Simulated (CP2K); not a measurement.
Checking a run of CP2K on CuSi2P3 (Cm, 12 atoms in the cell). The aim is a self-consistent single point with DFT PBEsol, GPW, DZVP-MOLOPT-SR-GTH basis, GTH-PBE potentials (GTH_POTENTIALS).

Cell that was meant: a = 11.4761 Å, b = 11.4761 Å, c = 6.4417 Å, α = 94.43°, β = 94.43°, γ = 18.24°.

Part of the input:

```
    &END QS
    &MGRID
      CUTOFF 600
      REL_CUTOFF 5
      NGRIDS 5
    &END MGRID
    &SCF
```

Log, with long lists cut:

```
 GLOBAL| Method name                                                        CP2K
   [... lines left out ...]
                        No outer SCF

 Extrapolation method: initial_guess

 Number of electrons:                                                         68
 Number of occupied orbitals:                                                 34
 Number of molecular orbitals:                                                46

 Number of orbital functions:                                                180
 Number of independent orbital functions:                                    180
 SCF WAVEFUNCTION OPTIMIZATION

  Step     Update method      Time    Convergence         Total energy    Change
     1 NoMix/Diag. 0.30E+00      -     5.64542914      -152.5955481335 -1.53E+02
     2 Broy./Diag. 0.30E+00      -     1.35550865      -154.2814319189 -1.69E+00
     3 Broy./Diag. 0.30E+00      -     0.30504033      -147.8056042983  6.48E+00
     4 Broy./Diag. 0.30E+00      -     0.87359772      -151.1367483965 -3.33E+00
     5 Broy./Diag. 0.30E+00      -     0.68356008      -155.1218502560 -3.99E+00
     6 Broy./Diag. 0.30E+00      -     0.56516347      -153.5218220998  1.60E+00
   [... 14 lines left out ...]
    21 Broy./Diag. 0.30E+00      -     0.00002922      -152.9755715422  4.23E-06
    22 Broy./Diag. 0.30E+00      -     0.00001104      -152.9755703708  1.17E-06
    23 Broy./Diag. 0.30E+00      -     0.00000179      -152.9755689289  1.44E-06
    24 Broy./Diag. 0.30E+00      -     0.00000088      -152.9755686116  3.17E-07
  *** SCF run converged in    24 steps ***

  Overlap energy of the core charge distribution:               0.00000009222605
  Self energy of the core charge distribution:               -268.24267606628536
  Core Hamiltonian energy:                                     75.50375718915424
  Hartree energy:                                              70.92297233694156
  Exchange-correlation energy:                                -31.15588393867355
  Electronic entropic energy:                                  -0.00373822496334
  Fermi energy:                                                 0.15952453840787

  Total energy:                                              -152.97556861158438
  Total energy (extrapolated to T->0):                       -152.97369949910271

   [... lines left out ...]
 STRESS|                        x                   y                   z
 STRESS|      x        1.23462897750E+06   2.18111165529E+05   6.86803642965E+04
 STRESS|      y        2.18111165529E+05  -8.88848513295E+04   1.10270017496E+04
 STRESS|      z        6.86803642965E+04   1.10270017496E+04   1.56120540203E+06
 STRESS| 1/3 Trace                                             9.02316509399E+05
```

Question: Is anything amiss in this input, and did it matter?

Answer: The run is not sound. The fault is a REL_CUTOFF that is far too low. It decides which level of the multigrid each product of Gaussians is mapped onto. At 5 Ry, sharp Gaussians land on grids too coarse for them, although the finest grid still has its 600 Ry. To fix it, raise REL_CUTOFF. The run converged in 24 iterations without an error; against the sound input the free energy drops by 3.99 eV/atom, the pressure goes from -0.36 to 90.23 GPa and the largest force goes from 0.416 to 207.7 eV/Å.

The sound input it was made from differs as follows (other fixes are possible):
```diff
-      REL_CUTOFF 5
+      REL_CUTOFF 50
```

With that input, the run converged in 18 iterations: free energy E − TS -4114.7676 eV; Fermi level (on the code's own zero) 4.27 eV; pressure -0.36 GPa; largest force (vector length) 0.416 eV/Å (DFT PBEsol, GPW, DZVP-MOLOPT-SR-GTH basis, GTH-PBE potentials (GTH_POTENTIALS)).

On the sound input: the starting cell comes from a database of computed structures (which also holds hypothetical and non-ambient phases and stackings), without a prior relaxation at this level. Spin polarisation is off. Values carry the incompleteness of an atom-centred basis. The potentials were made for another functional than the one used. The run gives no clean gap (levels at the Fermi energy touch, overlap or are partly filled at this smearing), which alone does not show that the compound is a metal.
